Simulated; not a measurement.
A working input for In2O3 (Ia-3, 40 atoms in the cell) (DFT, PBE, plane waves, PAW files):

Input:
```yaml
# In2O3
crystal:
  lattice:
    - [-5.109085, 5.109085, 5.109085]
    - [5.109085, -5.109085, 5.109085]
    - [5.109085, 5.109085, -5.109085]
  atoms:
    - { symbol: In, position_ang: [2.554543, 2.554543, 2.554543] }
    - { symbol: In, position_ang: [-2.554543, 2.554543, 2.554543] }
    - { symbol: In, position_ang: [2.554543, 2.554543, -2.554543] }
    - { symbol: In, position_ang: [2.554543, -2.554543, 2.554543] }
    - { symbol: In, position_ang: [4.766776, 0.000000, 2.554543] }
    - { symbol: In, position_ang: [0.342309, 0.000000, 7.663628] }
    - { symbol: In, position_ang: [2.554543, 4.766776, -0.000000] }
    - { symbol: In, position_ang: [7.663628, 0.342309, 0.000000] }
    - { symbol: In, position_ang: [0.000000, 2.554543, 4.766776] }
    - { symbol: In, position_ang: [0.000000, 7.663628, 0.342309] }
    - { symbol: In, position_ang: [0.342309, 5.109085, 2.554543] }
    - { symbol: In, position_ang: [4.766776, 5.109085, -2.554543] }
    - { symbol: In, position_ang: [2.554543, 0.342309, 5.109085] }
    - { symbol: In, position_ang: [-2.554543, 4.766776, 5.109085] }
    - { symbol: In, position_ang: [5.109085, 2.554543, 0.342309] }
    - { symbol: In, position_ang: [5.109085, -2.554543, 4.766776] }
    - { symbol: O, position_ang: [3.990195, 1.562358, 3.915603] }
    - { symbol: O, position_ang: [6.227975, 3.546727, 3.915603] }
    - { symbol: O, position_ang: [1.118890, 1.562358, 6.302567] }
    - { symbol: O, position_ang: [-1.118890, 3.546727, 6.302567] }
    - { symbol: O, position_ang: [3.915603, 3.990195, 1.562358] }
    - { symbol: O, position_ang: [3.915603, 6.227975, 3.546727] }
    - { symbol: O, position_ang: [6.302567, 1.118890, 1.562358] }
    - { symbol: O, position_ang: [6.302567, -1.118890, 3.546727] }
    - { symbol: O, position_ang: [1.562358, 3.915603, 3.990195] }
    - { symbol: O, position_ang: [3.546727, 3.915603, 6.227975] }
    - { symbol: O, position_ang: [1.562358, 6.302567, 1.118890] }
    - { symbol: O, position_ang: [3.546727, 6.302567, -1.118890] }
    - { symbol: O, position_ang: [1.118890, 3.546727, 1.193482] }
    - { symbol: O, position_ang: [-1.118890, 1.562358, 1.193482] }
    - { symbol: O, position_ang: [3.990195, 3.546727, -1.193482] }
    - { symbol: O, position_ang: [6.227975, 1.562358, -1.193482] }
    - { symbol: O, position_ang: [1.193482, 1.118890, 3.546727] }
    - { symbol: O, position_ang: [1.193482, -1.118890, 1.562358] }
    - { symbol: O, position_ang: [-1.193482, 3.990195, 3.546727] }
    - { symbol: O, position_ang: [-1.193482, 6.227975, 1.562358] }
    - { symbol: O, position_ang: [3.546727, 1.193482, 1.118890] }
    - { symbol: O, position_ang: [1.562358, 1.193482, -1.118890] }
    - { symbol: O, position_ang: [3.546727, -1.193482, 3.990195] }
    - { symbol: O, position_ang: [1.562358, -1.193482, 6.227975] }
kpoints:
  mp_grid:
    grid: [2, 2, 2]
hamiltonian:
  xc: pbe
  pseudopotentials:
    paw: { folder: ./paw }
    kind: paw
scf:
  occupations:
    method: cold
    width: 0.1
output:
  forces: true
  eigenvalues: true
  stress: true
```

The run converged in 9 iterations: free energy E − TS (on the zero of these files) -103188.0383 eV; top of the valence band (on the code's own zero) 8.42 eV; gap on the k-point mesh 1.05 eV; pressure 3.31 GPa; largest force (vector length) 0.310 eV/Å. Each of these slips is then made, one at a time:

(1)
```diff
-  xc: pbe
+  xc: pw91
```

(2)
```diff
-# In2O3
+# In17O24
+    - { symbol: In, position_ang: [2.205618, 4.531712, 0.270174] }
```

Problem. Predict the outcome of each change.

Solution. 
(1) A value that the program does not know. The program stopped before any SCF iteration.
```
Error: YAML parse error: error: line 52 column 7: hamiltonian.xc: unknown variant `pw91`, expected one of `lda`, `lda-pw`, `pw92`, `pbe`, `pbesol`, `rpbe`, `revpbe`, `blyp`, `pbe0`, `revpbe0`, `b3lyp`, `b3lyp5`, `hse06`, `wpbeh`, `hiss`, `lc_wpbe`, `cam_b3lyp`, `hf`, `r2scan`, `r2scanh`, `r2scan0`, `r2scan50`
  --> <input>:52:7
   |
50 | [...]
```

(2) One In atom entered a second time, slightly displaced, so that two In atoms almost coincide. The run converged in 13 iterations without an error; against the sound input the pressure goes from 3.31 to 415.7 GPa, the largest force goes from 0.310 to 8076 eV/Å and no clean gap remains on the mesh (levels overlap or are partly filled), against 1.05 eV before.

The starting cell was generated: these elements placed on a structure prototype, without a prior relaxation; it need not be a known phase or ordering of this composition. Its lattice was rescaled by a random factor within 2.5 % of one. In the base run, with a pressure of about 3 GPa the cell is away from its equilibrium volume at this level. The program's pressure includes its estimate of the finite-basis (Pulay) stress.

Left out of this page: 4 runs of the series outside the window shown, repeating another row's setting, or not comparable.
